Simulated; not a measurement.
AgBr under a change: biaxial strain −0.22 %, plane normal [001], relaxed out of plane

Consider AgBr in the rock salt structure (space group Fm-3m, No. 225; a = 5.7848 Å). Axes: x, y, z lie along the cube axes.

Now apply this change: compressive biaxial strain of 0.22 % in the plane normal to [001], as in epitaxy on a mismatched substrate; the out-of-plane cell vector and the atoms relax.

All numbers come from r2SCAN (PAW, no SOC). k-mesh 10×10×10 (Γ-centred); smearing 0.05 eV (Fermi–Dirac).

The space group becomes I4/mmm (No. 139) (base: Fm-3m (No. 225)) and the shortest interatomic distance shrinks by 0.006 Å (2.892 Å → 2.886 Å). The energy hardly moves and the pressure (mean of the normal stresses, compression positive) goes from zero to 0.10 GPa. The band gap decreases by 0.01 eV to 1.28 eV and the gap character is indirect, N → Γ. The electron mass is still 0.22 mₑ (at Γ) and the valley order (the lowest conduction-band minima on the path, energy above the VBM, named in the base's zone) goes from Γ 1.29 eV; X along ⟨100⟩ 2.24 eV to Γ 1.28 eV; X along [100] 2.22 eV; X along [001] 2.22 eV. The out-of-plane strain is +0.23 % and the mean in-plane stress (compression positive) amounts to +0.1 GPa.

Final structure (turned so that z lies along the plane normal):

```
CELL_PARAMETERS angstrom
      4.08146     0.00000     0.00000
      0.00000     4.08146     0.00000
      2.04073    -2.04073     2.89903
ATOMIC_POSITIONS crystal
  Br 0.00000 0.00000 0.00000
  Ag 0.50000 0.50000 0.00000
```

Effective masses come from finite differences of ±0.01 Å⁻¹. No phonon test of stability was made. Labels are those of the standard path for the cell's own space group.
